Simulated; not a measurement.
The parent structure is ZrO2 (space group P2_1/c, No. 14; a = 5.1534 Å, b = 5.2252 Å, c = 5.3315 Å, α = γ = 90.00°, β = 99.40°).

Structures relaxed with r2SCAN, PAW, 500 eV (no SOC), earlier PAW set.

Base:

Simulated powder pattern, Mo Kα, λ = 0.71073 Å (kinematic, ideal powder, no thermal factors, no anomalous dispersion; the 14 strongest lines at most, above 2 %, up to 2θ = 40°):

| 2θ (°) | I/Imax (%) | hkl |
|---|---|---|
| 11.00 | 15 | (011) |
| 11.19 | 12 | (110) |
| 12.86 | 100 | (1 1 -1) |
| 14.36 | 70 | (111) |
| 15.53 | 22 | (002) |
| 15.64 | 13 | (020) |
| 16.07 | 16 | (200) |
| 18.43 | 15 | (2 1 -1) |
| 22.11 | 22 | (022) |
| 22.49 | 27 | (220) |
| 22.65 | 15 | (1 2 -2) |
| 24.21 | 17 | (202) |
| 24.69 | 17 | (013) |
| 27.82 | 15 | (311) |

Perturbation: every Zr is replaced by Ti, then cell and atoms are relaxed.

Where do the lines fall after the change?


Simulated powder pattern, Mo Kα, λ = 0.71073 Å (kinematic, ideal powder, no thermal factors, no anomalous dispersion; the 14 strongest lines at most, above 2 %, up to 2θ = 40°):

```tsv
2θ (°)	I/Imax (%)	hkl
11.74	14	(011)
12.02	19	(110)
13.71	100	(1 1 -1)
15.39	53	(111)
16.46	17	(002)
19.72	12	(2 1 -1)
21.61	23	(112)
23.60	20	(022)
24.15	17	(1 2 -2)
24.18	27	(220)
24.58	12	(2 2 -1)
25.95	14	(202)
26.78	13	(130)
28.39	12	(3 0 -2)
```

The indices refer to each structure's own conventional cell; one index is shown for lines that coincide.

No phonon test of stability was made. The final runs are not spin-polarised. This is not the structure that TiO2 has at room temperature and ambient pressure.
